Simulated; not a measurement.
A self-consistent single point of VFe (Pm-3m, 2 atoms in the cell) with the unnamed code

Computed with LDA (PW92), default PAW files made with PBE (plane waves; the unnamed code).

This input was run:

Unnamed-code input:
```yaml
# VFe
crystal:
  lattice:
    - [2.92481200, 0.00000000, 0.00000000]
    - [0.00000000, 2.92481200, 0.00000000]
    - [0.00000000, 0.00000000, 2.92481200]
  atoms:
    - { symbol: V, position: [0.50000000, 0.50000000, 0.50000000], spin: 2.0 }
    - { symbol: Fe, position: [0.00000000, 0.00000000, 0.00000000], spin: 4.0 }
basis:
  ecutwfc: 30.9 Ry
kpoints:
  mp_grid:
    grid: [11, 11, 11]
hamiltonian:
  xc: lda
  pseudopotentials:
    kind: paw
magnetization:
  spin_polarized: true
scf:
  occupations:
    method: gaussian
    width: 0.0073 Ry
output:
  forces: true
  eigenvalues: true
  stress: true
```

Output (repeated stretches shortened):

```
WARN dft: RAYON_NUM_THREADS=1 ignored (pool sized by the plan → 1); use --threads N
Pseudopotentials: kind: paw
Pseudopotential: V, paw, valence charge 13
Pseudopotential: Fe, paw, valence charge 16
Crystal: 2 atoms, lattice volume = 25.020 Å³
Basis set: ecut = 420.4159175005146 eV, 461 PW (Γ)
Bands: 22, of which v1, the nominal top of the filled ones, is band 15 counted from 1 (14 counted from 0)
Symmetry: 48 space group operations
Space group: Pm-3m (ITA 221), of the structure as read, at distance tolerance 2.9e-5 Å
Magnetic group: BNS 221.92 (UNI 1594), of the structure as read, at distance tolerance 2.9e-5 Å
k-points: 56 of 1331
PAW frozen core: V, regenerated for the run's functional, and the local potential with it
PAW frozen core: Fe, regenerated for the run's functional, and the local potential with it
Initial density: superposition of atomic densities (chi_scale 0.1, normalization cell)
Starting moments: Σ|m| = 6 μB on 2 of 2 sites
Initial wavefunctions: pseudopotential atomic-orbital guess
Eigensolver: davidson
Functional: x = slater, c = lda
SCF iter   1: F=—  HF=-7283.617624 eV  |F-HF|=—  |Δ(HF+E_count)|=         —  Δρ=3.01e-1 (↑3.01e-1 ↓1.83e-1)  dr2=3.80e0  dr2_m=1.31e1  M=0.922 μB ∫|m|=1.276 μB  β_m=0.30  ethr=3.10e-3  ⟨swp⟩=3.8  Hψ=8827  notcnv=0
Mixer restart at iter 1: flushing history
all-band conjugate gradients solve this SCF's bands
preconditioner: auto → none
SCF iter   2: F=—  HF=-7280.964114 eV  |F-HF|=—  |Δ(HF+E_count)|=    2.65e0  Δρ=1.83e-1 (↑1.83e-1 ↓1.43e-1)  dr2=1.04e0  dr2_m=5.96e0  M=0.933 μB ∫|m|=1.487 μB  β_m=0.57  ethr=3.10e-3  ⟨swp⟩=2.7  Hψ=4987  notcnv=0  defer=242
SCF iter   3: F=—  HF=-7281.524087 eV  |F-HF|=—  |Δ(HF+E_count)|=   5.60e-1  Δρ=1.59e-1 (↑1.59e-1 ↓4.41e-2)  dr2=8.11e0  dr2_m=9.85e-1  M=0.620 μB ∫|m|=0.931 μB  β_m=0.42  ethr=3.10e-3  ⟨swp⟩=3.3  Hψ=5438  notcnv=0  defer=242
SCF iter   4: F=—  HF=-7280.460154 eV  |F-HF|=—  |Δ(HF+E_count)|=    1.06e0  Δρ=1.50e-2 (↑7.58e-3 ↓1.50e-2)  dr2=8.78e-2  dr2_m=1.10e-2  M=0.835 μB ∫|m|=1.462 μB  β_m=0.42  ethr=3.10e-3  ⟨swp⟩=3.1  Hψ=5765  notcnv=0  defer=223
SCF iter   5: F=—  HF=-7280.530753 eV  |F-HF|=—  |Δ(HF+E_count)|=   7.06e-2  Δρ=4.39e-3 (↑4.39e-3 ↓2.71e-3)  dr2=7.19e-3  dr2_m=4.80e-4  M=0.809 μB ∫|m|=1.468 μB  β_m=0.61  ethr=3.03e-4  ⟨swp⟩=2.3  Hψ=4033  notcnv=0  defer=224
SCF iter   6: F=—  HF=-7280.565253 eV  |F-HF|=—  |Δ(HF+E_count)|=   3.45e-2  Δρ=3.02e-3 (↑2.61e-3 ↓3.02e-3)  dr2=6.05e-3  dr2_m=1.98e-5  M=0.810 μB ∫|m|=1.459 μB  β_m=0.75  ethr=2.48e-5  ⟨swp⟩=2.0  Hψ=4433  notcnv=0  defer=224
SCF iter   7: F=—  HF=-7280.567376 eV  |F-HF|=—  |Δ(HF+E_count)|=   2.12e-3  Δρ=2.03e-3 (↑2.03e-3 ↓1.02e-3)  dr2=1.05e-3  dr2_m=2.15e-4  M=0.802 μB ∫|m|=1.433 μB  β_m=0.74  ethr=2.09e-5  ⟨swp⟩=2.2  Hψ=3998  notcnv=0  defer=224
SCF iter   8: F=—  HF=-7280.567251 eV  |F-HF|=—  |Δ(HF+E_count)|=   1.26e-4  Δρ=8.36e-4 (↑8.36e-4 ↓5.82e-4)  dr2=2.63e-5  dr2_m=1.09e-4  M=0.805 μB ∫|m|=1.433 μB  β_m=0.87  ethr=3.63e-6  ⟨swp⟩=2.1  Hψ=3158  notcnv=0  defer=224
SCF iter   9: F=—  HF=-7280.567237 eV  |F-HF|=—  |Δ(HF+E_count)|=   1.34e-5  Δρ=4.04e-4 (↑4.04e-4 ↓3.95e-4)  dr2=1.14e-6  dr2_m=3.61e-5  M=0.805 μB ∫|m|=1.430 μB  β_m=0.89  ethr=9.09e-8  ⟨swp⟩=2.1  Hψ=3325  notcnv=0  defer=224
SCF iter  10: F=—  HF=-7280.567233 eV  |F-HF|=—  |Δ(HF+E_count)|=   3.97e-6  Δρ=1.85e-4 (↑1.80e-4 ↓1.85e-4)  dr2=8.13e-8  dr2_m=7.59e-6  M=0.805 μB ∫|m|=1.428 μB  β_m=0.95  ethr=3.94e-9  ⟨swp⟩=2.4  Hψ=3810  notcnv=0  defer=224
SCF iter  11: F=—  HF=-7280.567232 eV  |F-HF|=—  |Δ(HF+E_count)|=   9.57e-7  Δρ=1.97e-5 (↑9.67e-6 ↓1.97e-5)  dr2=1.77e-7  dr2_m=1.32e-8  M=0.806 μB ∫|m|=1.426 μB  β_m=0.94  ethr=2.80e-10  ⟨swp⟩=2.1  Hψ=4038  notcnv=0  defer=224
SCF iter  12: F=—  HF=-7280.567232 eV  |F-HF|=—  |Δ(HF+E_count)|=   2.45e-8  Δρ=7.29e-6 (↑7.29e-6 ↓5.96e-6)  dr2=4.73e-8  dr2_m=2.54e-10  M=0.805 μB ∫|m|=1.426 μB  β_m=0.74  ethr=2.80e-10  ⟨swp⟩=2.0  Hψ=4014  notcnv=0  defer=224
SCF iter  13: F=-7280.567232 eV  HF=-7280.567232 eV  |F-HF|=5.37e-9  |Δ(HF+E_count)|=   2.16e-9  Δρ=2.47e-6 (↑2.47e-6 ↓2.25e-6)  dr2=5.54e-9  dr2_m=1.86e-11  M=0.806 μB ∫|m|=1.426 μB  ethr=1.63e-10  ⟨swp⟩=6.7  Hψ=9248  notcnv=0
SCF 1 converged in 13 iterations: F = -7280.567232 eV  dr2 = 5.54e-9
WARN: the starting moments were not kept: 1 of 2 ended reversed and 1 kept their direction, counting a site from 0.1 μB …
SCF converged after 13 iterations
Magnetization: 0.8055 μB (14.9028 up, 14.0972 down)
Absolute magnetization: 1.4259 μB (∫|ρ↑−ρ↓|, with the PAW one-centre terms)
Spin contamination: 0.1291 ħ² per cell (⟨S²⟩ above its minimum at these occupations)
Per-site moments (μB) at R_I (Å): [(-0.2202410070629542, 1.0448466159835983), (1.1075850451783864, 1.0448466159835983)]
Free energy (F): -7280.567232 eV
Harris-Foulkes:  -7280.567232 eV  (|F-HF|=5.37e-9)
Internal energy: -7280.553834 eV  (E = F + TS)
E sigma→0 (E₀):  -7280.560533 eV
Entropy (-TS):   -0.013398 eV (-6.699 meV/atom)
Fermi energy:    17.389826 eV
--- Per-component energies (eV) ---
  E_band       = -372.560358
  E_kinetic    = 687.717858
  E_local      = -3063.348300  (includes V_loc(G=0)·N_el)
  E_nonlocal   = 177.253718
  E_hartree    = 1318.225697
  E_xc         = -246.814920
  E_vxc        = -316.916975  (∫ρ·V_xc dr)
  E_paw        = -2364.754259  (= ΣΔE_a)
  E_vpaw       = -493.722547  (= ΣTr[D̂ρ^β])
  E_aug_tail   = 0.001065  (compensation charges beyond the density's cutoff)
  E_ewald      = -3789.582380
  E_core_change = 0.747685  (= ΣΔE_core)
  E_smearing   = -0.013398  (= −TS)
  E_closure    = 0.000000  (closes the sum)
  Σ components = -7280.567232   (vs F -7280.567232, Δ=0.00e0)
--- Forces (eV/Å), atoms counted from 1 ---
  atom   1  V      0.00000000     0.00000000     0.00000000
  atom   2  Fe    -0.00000000    -0.00000000     0.00000000
  max |Σ_I F_I| component: 1.08e-28 eV/Å
--- Stress (GPa, compression-positive) ---
      -24.196179       0.000000       0.000000
        0.000000     -24.196179       0.000000
        0.000000       0.000000     -24.196179
  P = ⅓ Tr σ = -24.1962 GPa (-241.962 kbar)
  The stress holds the Pulay correction. Without it, at fixed plane waves, as pw.x and ABINIT print it: P = -24.3285 GPa
--- Band table (eV; the first three rows and the last of 112) ---
  k-point 0 ↑: bands = ["-69.5168", "-46.4464", "-35.9385", "-35.9385", "-35.9385", "-20.4881", "-20.4881", "-20.4881", "9.5242", "13.1314", "13.1314", "15.7877", "15.7877", "15.7877", "17.7868", "17.7868", "19.4452", "19.4452", "19.4452", [...]
  k-point 1 ↑: bands = ["-69.5165", "-46.4449", "-35.9420", "-35.9381", "-35.9381", "-20.5061", "-20.4871", "-20.4871", "9.6926", "13.2078", "13.2128", "15.7772", "15.7772", "15.8266", "17.6957", "17.8228", "19.2454", "19.2454", "19.3977", [...]
  k-point 2 ↑: bands = ["-69.5157", "-46.4406", "-35.9511", "-35.9370", "-35.9370", "-20.5543", "-20.4844", "-20.4844", "10.1831", "13.4261", "13.4305", "15.7541", "15.7541", "15.9368", "17.4328", "17.9107", "18.7632", "18.7632", "19.2649", [...]
  k-point 55 ↓: bands = ["-68.2636", "-46.5863", "-34.7749", "-34.7746", "-34.7746", "-20.8589", "-20.8589", "-20.8585", "14.8368", "14.9789", "14.9789", "15.3141", "15.3141", "15.3251", "18.0383", "18.0383", "19.3163", "19.3163", "24.9057", [...]
```

The run converged in 13 iterations.

The starting cell comes from a database of computed structures (which also holds hypothetical and non-ambient phases and stackings), without a prior relaxation at this level. Its lattice was rescaled by up to half a per cent. Both moments were started parallel, but the one on V reversed, as the program warned: the run ended with about -0.22 μB on V against 1.11 μB on Fe, an antiparallel (ferrimagnetic) order. No other magnetic order was tried here. With a pressure of about -24 GPa the cell is away from its equilibrium volume at this level. The unnamed code's pressure includes its estimate of the finite-basis (Pulay) stress.
